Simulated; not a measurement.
**How the hop barrier of interstitial Cu (charge +1) varies from host to host**

8 hosts are compared. Computed with PBE, PAW (plane waves to 420 eV).

Each figure is the lowest single hop between equivalent sites among the routes that converged and passed our checks, counted from the lowest site run. It need not be the barrier to long-range diffusion, and untried routes may lie lower. Climbing-image NEB, static nuclei, fixed cells, no finite-size correction; on the finer meshes named, energies are single points at the band's geometries. Saddle orders were checked for a part of the study's bands only and are not shown. Charge states are imposed.

```tsv
Host	Cell	Hop (Å)	Neighbours at the start	Neighbours at the saddle	Nearest distance, saddle over start	Barrier (eV)
diamond	64 sites, 3×3×3 shifted	1.55	4 C at 1.74, 6 C at 1.92 Å	6 C at 1.73 Å	0.99	0.46
bixbyite In2O3	80 sites, 2×2×2 shifted	1.89	In at 2.41; O at 1.88, O at 1.90, O at 2.11 Å	In at 2.46, In at 2.60, In at 2.62; O at 2.07, O at 2.09, 2 O at 2.34, O at 2.65, O at 2.69 Å	1.10	0.26
silicon	64 sites, 3×3×3 shifted	2.37	3 Si at 2.44, Si at 2.44, 3 Si at 2.75, 3 Si at 2.76 Å	6 Si at 2.37 Å	0.97	0.11
2H silicon carbide	72 sites, 2×2×2 shifted along c	2.54	3 C at 1.97; 3 Si at 2.30, 3 Si at 2.31 Å	3 C at 2.00, 3 C at 2.57; 3 Si at 2.03 Å	1.02	1.37
wurtzite GaN	72 sites, 2×2×2 shifted along c	2.63	3 Ga at 2.38, 3 Ga at 2.42; 3 N at 2.01 Å	3 Ga at 2.15; 2 N at 2.07, N at 2.08, N at 2.60, N at 2.61, N at 2.62 Å	1.03	1.15
zinc-blende InP	64 sites, 2×2×2 shifted	3.04	In at 2.77, 2 In at 2.78; 2 P at 2.39, P at 2.40 Å	In at 2.60, In at 2.62, 2 In at 2.92; P at 2.38, 2 P at 2.98, 2 P at 3.01 Å	1.00	0.70
anatase TiO2	108 sites, 2×2×2 shifted	3.08	4 O at 2.02 Å	2 O at 1.92, 4 O at 2.29 Å	0.95	0.54
rutile SnO2	72 sites, 2×2×2 shifted	3.42	2 O at 1.89, 2 O at 2.37, 2 O at 2.38 Å	2 O at 1.82, 2 O at 2.33; Sn at 2.32 Å	0.96	1.47
```

The barriers span 0.11 to 1.47 eV (median 0.62 eV), from silicon to rutile SnO2. The SnO2 hop runs at right angles to the c axis, from one open channel to another, so its barrier says nothing of motion along a channel, which may be easier. The barriers' correlation with the hop length is moderate (r = 0.55), and with the squeeze at the saddle, the ratio of nearest distances, weak (r = -0.12). With only eight hosts, neither is shown to be a reliable guide.

At 600 K, with equal attempt frequencies, the jump rates at the two extremes differ by exp(1.36 eV / 0.0517 eV) ≈ 3e11.
